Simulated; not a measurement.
# Nb, alloy series

Start from Nb in the bcc (W type) structure (space group Im-3m, No. 229; a = 3.310 Å).

The other end (x = 1) is Y in the bcc (W type) structure (space group Im-3m, No. 229): 33.00 Å³/atom, gap zero; this end may not be an ambient phase.

Y replaces a fraction x of Nb; each row is one arrangement (x, atoms in the cell, starting space group or random), fully relaxed.

The values are results of an electronic-structure code, PBE, PAW, cutoff 420 eV, no spin-orbit coupling, not measurements.

Candidates:
(a) x(Y) = 0.75, 4 atoms, Immm
(b) x(Y) = 0.5, 2 atoms, Cmmm
(c) x(Y) = 0.667, 3 atoms, P-3m1
(d) x(Y) = 0.25, 4 atoms, Cmmm

Notes on the quantities. mixing energy: energy per atom relative to bcc Nb and bcc Y, weighted by composition (to 0.01 eV only: unlike meshes or grids).

### Question
Order them by mixing energy, lowest first.

### Answer
(a) x(Y) = 0.75, 4 atoms, Immm (+0.20 eV/atom), (d) x(Y) = 0.25, 4 atoms, Cmmm (+0.22 eV/atom), (c) x(Y) = 0.667, 3 atoms, P-3m1 (+0.35 eV/atom), (b) x(Y) = 0.5, 2 atoms, Cmmm (+0.37 eV/atom)

These are small ordered cells, not random alloys; other orderings at the same x differ. No relaxation could lower the symmetry of its starting cell, but two raised it and left the bcc lattice: (a) ended in I4/mmm, close to the fcc-based D0₂₂ structure, and (b) in a tetragonal P4/mmm cell. Stability was not tested. No spin polarisation for Y3Nb, Y, YNb, Y2Nb and YNb3.
